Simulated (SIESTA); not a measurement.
A user runs SIESTA on ZnGa₂O₄ (Fd-3m, 14 atoms in the cell) and asks whether the run is sound. The aim is a self-consistent single point with DFT, GGA revPBE, numerical atomic orbitals DZP, PseudoDojo PBE standard norm-conserving potentials (rewritten from UPF to PSML).

The input file:

```
# files in the folder: Zn.psml Ga.psml O.psml (PseudoDojo PBE standard)
SystemName  Zn2Ga4O9
SystemLabel ZnGa2O4

NumberOfAtoms                15
NumberOfSpecies              3
%block ChemicalSpeciesLabel
  1 30 Zn
  2 31 Ga
  3 8 O
%endblock ChemicalSpeciesLabel
LatticeConstant              1.0 Ang
%block LatticeVectors
     0.000000000    4.165000000    4.165000000
     4.165000000    0.000000000    4.165000000
     4.165000000    4.165000000    0.000000000
%endblock LatticeVectors
AtomicCoordinatesFormat      Fractional
%block AtomicCoordinatesAndAtomicSpecies
     0.000000000    0.000000000    0.000000000  1
     0.250000000    0.250000000    0.250000000  1
     0.625000000    0.125000000    0.625000000  2
     0.125000000    0.625000000    0.625000000  2
     0.625000000    0.625000000    0.125000000  2
     0.625000000    0.625000000    0.625000000  2
     0.387000000    0.839000000    0.387000000  3
     0.411000000    0.863000000    0.863000000  3
     0.387000000    0.387000000    0.839000000  3
     0.863000000    0.411000000    0.863000000  3
     0.387000000    0.387000000    0.387000000  3
     0.863000000    0.863000000    0.863000000  3
     0.839000000    0.387000000    0.387000000  3
     0.863000000    0.863000000    0.411000000  3
     0.856447000    0.295330000    0.462512000  3
%endblock AtomicCoordinatesAndAtomicSpecies

XC.functional                GGA
XC.authors                   revPBE
PAO.BasisSize                DZP
PAO.EnergyShift              0.005 Ry
MeshCutoff                   400 Ry
%block kgrid.MonkhorstPack
    3   0   0  0.0
    0   3   0  0.0
    0   0   3  0.0
%endblock kgrid.MonkhorstPack
OccupationFunction           MP
OccupationMPOrder            0
ElectronicTemperature        0.02 eV

MaxSCFIterations             150
SCF.Mixer.Method             Broyden
SCF.Mixer.Weight             0.25
SCF.Mixer.History            8
SCF.DM.Tolerance             1.0E-05
Diag.ParallelOverK           true
WriteForces                  true
Charge.Mulliken              end
```

Output, abridged:

```
reinit: Reading from file input.fdf

reinit: System Name: Zn2Ga4O9
reinit: System Label: ZnGa2O4

coor:   Atomic-coordinates input format  =     Fractional

siesta: Atomic coordinates (Bohr) and species
siesta:      0.00000   0.00000   0.00000  1        1
   [... lines left out ...]
outcell: Cell volume (Ang**3)        :    144.5024
siesta: WARNING: Atoms    13    15 too close: rij =    0.500000 Ang
siesta: WARNING: Atoms    28    30 too close: rij =    0.500000 Ang
siesta: WARNING: Atoms    43    45 too close: rij =    0.500000 Ang
siesta: WARNING: Atoms    58    60 too close: rij =    0.500000 Ang
siesta: WARNING: Atoms    73    75 too close: rij =    0.500000 Ang
siesta: WARNING: Atoms    88    90 too close: rij =    0.500000 Ang
   [... 114 lines left out ...]
siesta: WARNING: Atoms  1813  1815 too close: rij =    0.500000 Ang
siesta: WARNING: Atoms  1828  1830 too close: rij =    0.500000 Ang
siesta: WARNING: Atoms  1843  1845 too close: rij =    0.500000 Ang
siesta: WARNING: Atoms  1858  1860 too close: rij =    0.500000 Ang
siesta: WARNING: Atoms  1873  1875 too close: rij =    0.500000 Ang
new_DM -- step:     1
Initializing Density Matrix...

Attempting to read DM from file... Failed...
DM filled with atomic data:

InitMesh: MESH = 60 x 60 x 60 = 216000
InitMesh: Mesh cutoff (required, used) =   400.000   430.166 Ry

stepf: Methfessel-Paxton step function
       Using Hermite-Gauss polynomials of order  0
        iscf     Eharris(eV)        E_KS(eV)     FreeEng(eV)     dDmax    Ef(eV) dHmax(eV)
   scf:    1   -23245.516757   -23477.498732   -23477.498732  3.171096 -1.363967 43.612934
   scf:    2   -23572.415938   -23548.811651   -23548.812977  0.665926 -1.768377  5.096198
   scf:    3   -23551.376404   -23550.360714   -23550.362029  0.164503 -1.731127  2.340279
   scf:    4   -23550.874677   -23550.662000   -23550.663655  0.134062 -1.764921  0.658709
   scf:    5   -23550.765339   -23550.716834   -23550.718408  0.073830 -1.830529  0.288708
   [... 8 lines left out ...]
   scf:   14   -23550.732698   -23550.732697   -23550.734220  0.000024 -1.908393  0.000245
   scf:   15   -23550.732698   -23550.732698   -23550.734220  0.000016 -1.908413  0.000160
   scf:   16   -23550.732698   -23550.732698   -23550.734220  0.000011 -1.908426  0.000101
   scf:   17   -23550.732698   -23550.732698   -23550.734220  0.000008 -1.908435  0.000066
SCF Convergence by DM+H criterion
max |DM_out - DM_in|         :     0.0000081868
max |H_out - H_in|      (eV) :     0.0000664400
SCF cycle converged after 17 iterations

Using DM_out to compute the final energy and forces

siesta: E_KS(eV) =           -23550.7327

siesta: E_KS - E_eggbox =    -23550.7327

siesta: Atomic forces (eV/Ang):
     1   -0.354624    0.397833    0.154117
     2   -4.187973    3.778616    5.489337
     3   -0.582089   -1.700999  -17.278429
     4   -0.100363    0.023614   -0.015559
     5   -0.318403   -6.050711    0.234984
     6    8.761550   -0.712789    1.684551
     7    0.147946   -0.413034    0.287998
     8    0.044168   -0.119191   -0.074944
     9   -0.279473    0.452733    0.097872
    10   -1.020542    0.467405   -0.401955
   [... lines left out ...]
siesta: FreeEng =    -23550.734220
siesta: Cell volume =        144.502384 Ang**3
siesta:        3092.50173871        352.82947797  kBar
   [... lines left out ...]
     5     0.567752   12.432248  Ga
     6     0.438243   12.561757  Ga
     7    -0.788370    6.788370  O
     8    -0.850749    6.850749  O
     9    -0.781397    6.781397  O
    10    -0.790085    6.790085  O
    11    -0.770929    6.770929  O
    12    -0.832313    6.832313  O
    13     0.245536    5.754464  O
    14    -0.785917    6.785917  O
    15     0.325262    5.674738  O
 Total    -0.000000
```

Q: Is anything amiss in this input, and did it matter?

A: The run is not sound. The fault is one atom entered twice. Two nuclei at or near one point give a huge ion-ion repulsion and overlapping cores, and the electron count is too high as well. To fix it, remove the duplicate atom. The run converged in 17 iterations without an error; against the sound input the pressure goes from 15.26 to 309.3 GPa, the largest force goes from 0.554 to 1395 eV/Å and no clean gap remains on the mesh (levels overlap or are partly filled), against 2.89 eV before. The full log also holds: “siesta: WARNING: Atoms    13    15 too close: rij =    0.500000 Ang” and “siesta: WARNING: Atoms    28    30 too close: rij =    0.500000 Ang”.

An input that runs soundly differs in these lines (not the only fix; some lines may just follow from the change or write a value another way):
```diff
-SystemName  Zn2Ga4O9
+SystemName  ZnGa2O4
-NumberOfAtoms                15
+NumberOfAtoms                14
-     0.856447000    0.295330000    0.462512000  3
```

With that input, the run converged in 14 iterations: free energy E − TS -23310.3597 eV; top of the valence band (on the code's own zero) -6.41 eV; gap on the k-point mesh 2.89 eV; pressure 15.26 GPa; largest force (vector length) 0.554 eV/Å (DFT, GGA revPBE, numerical atomic orbitals DZP, PseudoDojo PBE standard norm-conserving potentials (rewritten from UPF to PSML)).

On the sound input: the starting cell has typed, rounded lattice constants, without a prior relaxation at this level. Values carry the incompleteness of an atom-centred basis. With a pressure of about 15 GPa the cell is away from its equilibrium volume at this level.
